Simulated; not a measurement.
**MgTe: energy against strain**

MgTe (wurtzite, P6_3mc, 34.493 Å³/atom at rest, c along z) under a strain ε along c (axis z), the other axes held. PBE in a plane-wave DFT program (PAW, default set), 420 eV, 8×8×5 Γ-centred mesh, Fermi-Dirac smearing 0.05 eV; ions are relaxed within the symmetry of each cell.

Here s stands for strain and y for E less E0.

| strain (%) | E less E0 (meV/atom) |
|---|---|
| -3.00 | ? |
| -1.20 | 0.85 |
| -0.60 | 0.21 |
| 0.00 | 0.00 |
| 0.60 | 0.22 |
| 1.20 | 0.87 |

### Question
Fit y against s with a parabola, and predict the withheld value at s = -3.00.

### Answer
Least squares gives y = 0.000 + 0.0083·s + 0.5972·s². Residuals (row less fit): 0.000, 0.000, 0.000, 0.000, 0.000; standard error 0.000 (degrees of freedom: 2). Twice the quadratic coefficient over the volume, 2 × 0.5972 meV × 10⁴ × 0.1602 / 34.493 Å³, is the elastic constant C33 = 55 ± 0.2 GPa. At the withheld row, y = 0.000 + 0.0083 × (-3.0) + 0.5972 × (-3.0)² = 5.350 meV/atom. The calculation gives 5.38 meV/atom, 0.030 meV/atom above the prediction (0.6 % of the range of y in the table). The row lies outside the fitted rows, so this is an extrapolation. The fitted rows scatter only by rounding.

One order more, fitted to all 11 runs of the series, follows each within 0.01, so the law is smooth. The miss is too small to assign to a higher term: rounding in the fitted rows, magnified by the extrapolation, can be as large. Rows are the converged runs of the series near zero and its far end; series whose fitted rows scatter by over a few per cent of the range, as at a crossing or softening among them, aren't shown in this form. Most that stay on the fit to the last digits aren't either.
